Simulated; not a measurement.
Level of theory: PBE (plane waves to 420 eV, PAW).

Planar average of the electrostatic potential across the slab, in eV from the highest filled level, for the (0001) surface of wurtzite InN, In-terminated, 2x2 with 3 H on 4 top atoms (bottom of the slab: 3 H on 4 bottom sites):

| z (Å) | V (eV) |
|---|---|
| 4.08 | 4.08 |
| 4.37 | 4.08 |
| 4.67 | 4.08 |
| 4.96 | 4.08 |
| 5.25 | 4.08 |
| 5.54 | 4.08 |
| 5.83 | 4.07 |
| 6.12 | 4.07 |
| 6.42 | 4.07 |
| 6.71 | 4.06 |
| 7.00 | 4.03 |
| 7.29 | 3.97 |
| 7.58 | 3.81 |
| 7.87 | 3.43 |
| 8.17 | 2.29 |
| 8.46 | 1.89 |
| 8.75 | 0.33 |
| 9.04 | -4.79 |
| 9.33 | -9.98 |
| 9.62 | -11.43 |
| 9.92 | -9.92 |
| 10.21 | -8.31 |
| 10.50 | -5.37 |
| 10.79 | -1.16 |
| 11.08 | 1.74 |
| 11.37 | 2.39 |
| 11.67 | -0.19 |
| 11.96 | -5.45 |
| 12.25 | -10.05 |
| 12.54 | -10.81 |
| 12.83 | -9.30 |
| 13.12 | -7.84 |
| 13.42 | -4.73 |
| 13.71 | -0.52 |
| 14.00 | 2.11 |
| 14.29 | 2.51 |
| 14.58 | -0.46 |
| 14.87 | -5.77 |
| 15.17 | -10.04 |
| 15.46 | -10.48 |
| 15.75 | -9.03 |
| 16.04 | -7.58 |
| 16.33 | -4.36 |
| 16.62 | -0.17 |
| 16.92 | 2.28 |
| 17.21 | 2.51 |
| 17.50 | -0.69 |
| 17.79 | -6.05 |
| 18.08 | -10.10 |
| 18.37 | -10.32 |
| 18.67 | -8.89 |
| 18.96 | -7.35 |
| 19.25 | -4.02 |
| 19.54 | 0.09 |
| 19.83 | 2.33 |
| 20.12 | 2.30 |
| 20.42 | -1.44 |
| 20.71 | -6.48 |
| 21.00 | -9.58 |
| 21.29 | -9.41 |
| 21.58 | -7.94 |
| 21.87 | -6.36 |
| 22.17 | -3.48 |
| 22.46 | 0.19 |
| 22.75 | 3.00 |
| 23.04 | 4.05 |
| 23.33 | 3.74 |
| 23.62 | 4.49 |
| 23.92 | 5.61 |
| 24.21 | 5.99 |
| 24.50 | 6.16 |
| 24.79 | 6.23 |
| 25.08 | 6.26 |
| 25.37 | 6.27 |
| 25.67 | 6.28 |
| 25.96 | 6.28 |
| 26.25 | 6.28 |
| 26.54 | 6.28 |
| 26.83 | 6.28 |
| 27.12 | 6.28 |
| 27.42 | 6.28 |
| 27.71 | 6.28 |

Slab: 46 atoms, 15.1 Å thick at the start with caps and adatoms; k 4x4x1, smearing 0.025 eV, dipole-corrected; 8 atoms held, the rest relaxed; held to the start's symmetry, so lower structures may exist; no spin, no spin-orbit, no U.

Q: The surface cell has an area of 44.42 Å². What dipole along the normal does the step between the two vacuum levels imply?

A: the top vacuum level lies 2.21 eV above the bottom one; p = −ε₀ A ΔV (ε₀ = 0.005526 e/(V·Å)) gives -0.54 e·Å a cell.
